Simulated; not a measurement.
KF: response to strain

Consider KF in the rock salt structure (space group Fm-3m, No. 225).

```
KF
1.0
    0.00000     2.71037     2.71037
    2.71037     0.00000     2.71037
    2.71037     2.71037     0.00000
K F
1 1
Direct
  0.00000   0.00000   0.00000
  0.50000   0.50000   0.50000
```

Cartesian axes are those of the cell as printed.

Strains are applied to the cell and any free atomic positions relax; under biaxial strain the out-of-plane vector relaxes too.

Calculations: PBE (PAW; 420 eV plane waves; no SOC).

```csv
"biaxial strain, plane normal [111], relaxed out of plane (%)",out-of-plane strain (%)
0,0.00
0.42,-0.35
0.83,?
1.25,-1.05
2.08,-1.76
2.5,-2.12
```

Problem. Fit ε⊥ = −νε + γε² (strains in %) to the rows shown and predict the withheld row.

Solution. Least squares on the printed values gives ν = 0.83 (the biaxial Poisson response) and γ = -0.006 (largest residual 0.00 %); this predicts -0.70 %, and the run gives -0.69 %, in agreement.

Whether these cells are dynamically stable was not tested.
